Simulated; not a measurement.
# Unnamed-code run on a (100) slab of Ba (cut from a parent of space group no. 229; 2 atoms in the cell): self-consistent single point

Method: LDA (PW92), PAW files made with PBE (plane waves; the unnamed code).

Input:

Unnamed-code input:
```yaml
# Ba
crystal:
  lattice:
    - [5.12491800, 0.00000000, 0.00000000]
    - [0.00000000, 5.12491800, 0.00000000]
    - [0.00000000, 0.00000000, 14.51000000]
  atoms:
    - { symbol: Ba, position: [0.00000000, 0.00000000, 0.58649200] }
    - { symbol: Ba, position: [0.50000000, 0.50000000, 0.41350800] }
kpoints:
  mp_grid: { grid: [5, 5, 1] }
hamiltonian:
  xc: lda
  pseudopotentials: { paw: { folder: ./paw }, kind: paw }
scf:
  occupations: { method: fermi_dirac, width: 0.0073 Ry }
output:
  forces: true
  eigenvalues: true
  stress: true
```

Output, abridged:

```
WARN basis.ecutwfc = 420 eV, the default
WARN dft: RAYON_NUM_THREADS=1 ignored (pool sized by the plan → 1); use --threads N
Pseudopotentials: kind: paw
Pseudopotential: Ba, paw, valence charge 10
Crystal: 2 atoms, lattice volume = 381.102 Å³
Basis set: ecut = 420 eV, 7457 PW (Γ)
Bands: 14, of which v1, the nominal top of the filled ones, is band 10 counted from 1 (9 counted from 0)
Symmetry: 16 space group operations
Space group: P4/nmm (ITA 129), of the structure as read, at distance tolerance 7.3e-5 Å
k-points: 6 of 25
PAW frozen core: Ba, regenerated for the run's functional, and the local potential with it
Initial density: superposition of atomic densities (neutral atoms: chi_scale 0, normalization atom)
Initial wavefunctions: pseudopotential atomic-orbital guess
Eigensolver: davidson
Functional: x = slater, c = lda
SCF iter   1: F=—  HF=-11558.584559 eV  |F-HF|=—  |Δ(HF+E_count)|=         —  Δρ=7.10e-3  dr2=2.19e0  ethr=3.10e-3  ⟨swp⟩=7.2  Hψ=603  notcnv=0
all-band conjugate gradients solve this SCF's bands
preconditioner: auto → LDOS
SCF iter   2: F=—  HF=-11557.996487 eV  |F-HF|=—  |Δ(HF+E_count)|=   5.88e-1  Δρ=2.89e-3  dr2=3.63e-2  ethr=3.10e-3  ⟨swp⟩=3.7  Hψ=197  notcnv=0
SCF iter   3: F=—  HF=-11558.006325 eV  |F-HF|=—  |Δ(HF+E_count)|=   9.84e-3  Δρ=1.55e-3  dr2=2.15e-2  ethr=1.82e-4  ⟨swp⟩=2.2  Hψ=157  notcnv=0
SCF iter   4: F=—  HF=-11558.000706 eV  |F-HF|=—  |Δ(HF+E_count)|=   5.62e-3  Δρ=2.71e-4  dr2=1.01e-3  ethr=1.08e-4  ⟨swp⟩=2.0  Hψ=131  notcnv=0
SCF iter   5: F=—  HF=-11558.001186 eV  |F-HF|=—  |Δ(HF+E_count)|=   4.80e-4  Δρ=9.72e-5  dr2=2.73e-4  ethr=5.07e-6  ⟨swp⟩=3.2  Hψ=165  notcnv=0
SCF iter   6: F=—  HF=-11558.001147 eV  |F-HF|=—  |Δ(HF+E_count)|=   3.89e-5  Δρ=2.38e-5  dr2=1.36e-5  ethr=1.37e-6  ⟨swp⟩=1.8  Hψ=93  notcnv=0
SCF iter   7: F=—  HF=-11558.001129 eV  |F-HF|=—  |Δ(HF+E_count)|=   1.80e-5  Δρ=4.43e-6  dr2=2.78e-7  ethr=6.78e-8  ⟨swp⟩=2.0  Hψ=109  notcnv=0
SCF iter   8: F=-11558.001129 eV  HF=-11558.001129 eV  |F-HF|=4.91e-9  |Δ(HF+E_count)|=   1.47e-8  Δρ=1.13e-6  dr2=2.02e-8  ethr=5.00e-10  ⟨swp⟩=8.0  Hψ=518  notcnv=0
SCF 1 converged in 8 iterations: F = -11558.001129 eV  dr2 = 2.02e-8
SCF converged after 8 iterations
Free energy (F): -11558.001129 eV
Harris-Foulkes:  -11558.001129 eV  (|F-HF|=4.91e-9)
Internal energy: -11557.859497 eV  (E = F + TS)
E sigma→0 (E₀):  -11557.930313 eV
Entropy (-TS):   -0.141631 eV (-70.816 meV/atom)
Fermi energy:    0.318477 eV
--- Per-component energies (eV) ---
  E_band       = -289.685208
  E_kinetic    = 310.876066
  E_local      = -2412.718936  (includes V_loc(G=0)·N_el)
  E_nonlocal   = 192.160229
  E_hartree    = 978.372042
  E_xc         = -386.258825
  E_vxc        = -248.258458  (∫ρ·V_xc dr)
  E_paw        = -10054.698577  (= ΣΔE_a)
  E_vpaw       = -88.493459  (= ΣTr[D̂ρ^β])
  E_aug_tail   = -0.000007  (compensation charges beyond the density's cutoff)
  E_ewald      = -186.156529
  E_core_change = 0.565040  (= ΣΔE_core)
  E_smearing   = -0.141631  (= −TS)
  E_closure    = -0.000000  (closes the sum)
  Σ components = -11558.001129   (vs F -11558.001129, Δ=0.00e0)
--- Forces (eV/Å), atoms counted from 1 ---
  atom   1  Ba     0.00000000     0.00000000    -0.03639253
  atom   2  Ba     0.00000000     0.00000000     0.03639253
  max |Σ_I F_I| component: 0.00e0 eV/Å
--- Stress (GPa, compression-positive) ---
       -0.911460       0.000000       0.000000
        0.000000      -0.911460       0.000000
        0.000000       0.000000      -0.030077
  P = ⅓ Tr σ = -0.6177 GPa (-6.177 kbar)
  The stress holds the Pulay correction. Without it, at fixed plane waves, as pw.x and ABINIT print it: P = -0.6188 GPa
--- Band table (eV; the first three rows and the last of 6) ---
  k-point 0: bands = ["-29.2347", "-29.2054", "-14.4301", "-14.3003", "-14.2958", "-14.2958", "-14.1590", "-14.1590", "-1.7676", "-0.2873", "0.2297", "0.9553", "1.1736", "1.8006"]
  k-point 1: bands = ["-29.2313", "-29.2076", "-14.4289", "-14.3620", "-14.2812", "-14.2515", "-14.1798", "-14.1705", "-1.4646", "-0.1524", "0.3943", "1.0662", "1.1303", "1.6953"]
  k-point 2: bands = ["-29.2229", "-29.2138", "-14.4278", "-14.4119", "-14.2445", "-14.2296", "-14.2123", "-14.2022", "-0.7322", "-0.1750", "0.7300", "0.8202", "1.4447", "1.4659"]
  k-point 5: bands = ["-29.2181", "-29.2153", "-14.3985", "-14.3693", "-14.3589", "-14.3201", "-14.1859", "-14.1820", "-0.0006", "0.2719", "0.6330", "0.6903", "1.2340", "1.6156"]
```

The run converged in 8 iterations.

The starting cell has typed, rounded lattice constants, without a prior relaxation at this level. The slab is cut from that crystal, and its faces are unrelaxed. Its lattice was rescaled in the plane by a random factor within 2.5 % of one.
